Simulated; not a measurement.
## In3Co: pressure series

Start from In3Co (space group P4_2/mnm, No. 136; a = 6.7658 Å, c = 7.0103 Å; non-magnetic).

Cell and atoms are relaxed at each pressure.

Calculations: PBEsol (plane waves to 420 eV, PAW, spin-orbit coupling left out).

```csv
pressure (GPa),volume per atom (Å³/atom)
-2,20.563
-1,20.298
0,20.057
0.3,19.988
0.7,19.897
1.5,?
3,19.420
7.5,18.646
10,18.283
```

**Question.** Fit the third-order Birch–Murnaghan form P(V) = (3B₀/2)[(V₀/V)^(7/3) − (V₀/V)^(5/3)]·[1 + (3/4)(B₀′ − 4)((V₀/V)^(2/3) − 1)] (squares taken in P) to the rows shown and predict the withheld row.

**Answer.** Least squares on the printed values gives V₀ = 20.057 Å³/atom, B₀ = 85.7 GPa, B₀′ = 5.0; this predicts 19.723 Å³/atom, and the run gives 19.724 Å³/atom, in agreement.

Load acts through the strain it causes; cell and atoms are relaxed under it. Whether these cells are dynamically stable was not tested. No other phases were tried under pressure. Seeded moments were not kept for the base. The final runs are not spin-polarised.

The program is a quantum-chemistry and plane-wave code.
